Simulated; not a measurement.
Consider a (001) superlattice of 6 layers of MgSe and 6 of CdSe (both in the rock salt type), in-plane lattice that of MgSe; the cell holds Mg6Se12Cd6 (CdSe held in this type, which need not be the stable form).

Methods: PBE (plane waves to 420 eV, PAW); HSE06 (plane waves to 420 eV, PAW); HSE06 with spin-orbit coupling (plane waves to 420 eV, PAW). Geometries and values that name no level are of the first. Values not marked SOC have no spin–orbit coupling; PBE gaps are too small against experiment. Its k-point mesh 8×8×1, Fermi–Dirac width 0.01 eV. HSE06 ran on meshes of its own (4×4×1); its edges and gaps are taken over the mesh and over extra points off it, mostly where PBE has its edges.

Problem. Predict its period and gap.

Solution. 
- period: 34.37 Å
- in-plane lattice vector: 3.895 Å
- strain of bulk CdSe held on this lattice, in plane and along the normal: -4.00 %, then +3.47 %
- PBE gap of the superlattice over the mesh and listed points off it: closed, bands overlapping by 0.3 eV
- HSE06 gap of the superlattice over the mesh and listed points off it: 0.39 eV
- HSE06+SOC gap of the superlattice over the mesh and listed points off it: 0.37 eV
